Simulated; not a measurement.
HfSi2: Si → Hg

Take HfSi₂ (space group Cmcm, No. 63; a = 3.6825 Å, b = 14.5985 Å, c = 3.6583 Å) as the base.

Modification: every Si is replaced by Hg; the structure is relaxed again.

Calculations: Kohn–Sham DFT with the PBE functional, run with PAW and 420 eV plane waves, scalar-relativistic without spin-orbit coupling, earlier PAW set. Γ-centred 11×11×11 mesh, Fermi–Dirac width 0.05 eV, for the changed cell.

| quantity | base | changed | shift |
|---|---|---|---|
| density | 7.93 g/cm³ | 14.88 g/cm³ | +6.956 g/cm³ |
| space group | Cmcm (No. 63) | Cmcm (No. 63) | – |
| shortest interatomic distance | 2.421 Å | 3.071 Å | +0.650 Å |
| band gap | zero | zero | – |

Cost of the whole job for the changed cell (relaxation, final SCF and bands): very roughly 16 core-minutes.

Whether these cells are dynamically stable was not tested. As relaxed here, HfHg2 is a hypothetical phase, not in the database extracts checked. The final runs are not spin-polarised. HfHg2 changed shape or symmetry markedly on relaxing and may have left the parent's structure type.
